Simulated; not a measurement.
# ScAg₃ (model structure, started from the Cu3Au type, Pm-3m, No. 221, 4 atoms in the cell): properties by level of theory

```json
[
 {"level (code)": "LDA", "equilibrium lattice constant a (Å)": "___", "bulk modulus (GPa)": "115", "cohesive energy (eV/atom)": "___"},
 {"level (code)": "PBE", "equilibrium lattice constant a (Å)": "___", "bulk modulus (GPa)": "82.0", "cohesive energy (eV/atom)": "___"},
 {"level (code)": "PBEsol", "equilibrium lattice constant a (Å)": "___", "bulk modulus (GPa)": "100", "cohesive energy (eV/atom)": "___"},
 {"level (code)": "r²SCAN", "equilibrium lattice constant a (Å)": "___", "bulk modulus (GPa)": "___", "cohesive energy (eV/atom)": "3.22"}
]
```

Q: What belongs in the gaps?

A: 
- LDA, equilibrium lattice constant a (Å): 4.103
- LDA, cohesive energy (eV/atom): 4.06
- PBE, equilibrium lattice constant a (Å): 4.243
- PBE, cohesive energy (eV/atom): 3.02
- PBEsol, equilibrium lattice constant a (Å): 4.158
- PBEsol, cohesive energy (eV/atom): 3.55
- r²SCAN, equilibrium lattice constant a (Å): 4.204
- r²SCAN, bulk modulus (GPa): 91.9

Caveats: the bulk modulus is −V dP/dV from two relaxed cells at ±2 % in volume (LDA, PBE, PBEsol, r²SCAN). The program's density-functional and Hartree–Fock values are scalar-relativistic unless marked +SOC, with PAW data made under PBE.

The crystal itself was run without spin with LDA, PBE, PBEsol, r²SCAN; a magnetic state was not tried in these runs.

Free atoms are spin-polarised, in the lowest state found; at levels without +SOC their spin–orbit coupling is left out.

Static lattice: no zero-point or thermal effects.

A model structure was made by putting elements into a prototype or built by hand; it is no filed structure, need not be a known phase, and can be a saddle point held by its symmetry.
